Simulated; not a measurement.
Dopant-vacancy pairs in hcp Ru: the barrier for the dopant to change places with the neighbouring vacancy. Computed with PBE, PAW (plane waves to 420 eV). Climbing-image NEB, static nuclei, no finite-size correction; this step alone does not carry the dopant far. The hops differ in direction: Ta moves within a basal plane, Rh and Si between neighbouring basal planes.

```
Dopant             Hop (Å)                              Neighbours at the saddle                                                                                          Cell
-----------------  -------  ----------------------------------------------------  --------------------------------------------------------------------------------------------
Rh, pair charge 0     2.59                          4 Ru at 2.50, 4 Ru at 3.02 Å  36 sites, 4×4×4 shifted along c, single points at the geometries of a band on a coarser mesh
Si, pair charge 0     2.57            4 Ru at 2.40, 2 Ru at 3.03, 2 Ru at 3.05 Å  36 sites, 4×4×4 shifted along c, single points at the geometries of a band on a coarser mesh
Ta, pair charge 0     2.59  Ru at 2.48, 2 Ru at 2.50, Ru at 2.61, 4 Ru at 2.91 Å  36 sites, 4×4×4 shifted along c, single points at the geometries of a band on a coarser mesh
```

**Question.** Rank these dopants by that barrier, lowest first.

**Answer.** Si, pair charge 0 (0.54 eV), Ta, pair charge 0 (1.62 eV), Rh, pair charge 0 (2.11 eV)
